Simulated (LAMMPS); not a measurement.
Consider Ni (fcc), 4000 atoms, at 1040 K and 5 GPa, heated as the crystal in molecular dynamics.

Level of theory: classical MD, pair style eam, the elements' _smf7.eam files (smf7), run in LAMMPS.

Starting crystal:

```
Ni
1.0
    3.52000     0.00000     0.00000
    0.00000     3.52000     0.00000
    0.00000     0.00000     3.52000
Ni
4
Cartesian
  0.00000   0.00000   0.00000
  0.00000   1.76000   1.76000
  1.76000   0.00000   1.76000
  1.76000   1.76000   0.00000
```

Problem. Give the state found, the first peak of g(r), the most common Ni-Ni-Ni angle, the enthalpy per atom, the coordination number as this potential yields it.

Solution. state found: crystal; no diffusion seen in 30 ps; first peak of g(r): 2.47 Å, height 5.1; most common Ni-Ni-Ni angle: at the 3° bin centred on 58.5°, after smoothing over three bins (mean of all 97°); enthalpy per atom: -3.8348 ± 0.0002 eV/atom; coordination number: 12.0 (counted to 3.02 Å).

Caution: a run this short can hold a crystal over, or a liquid under, the potential's own melting point, which these runs don't give.
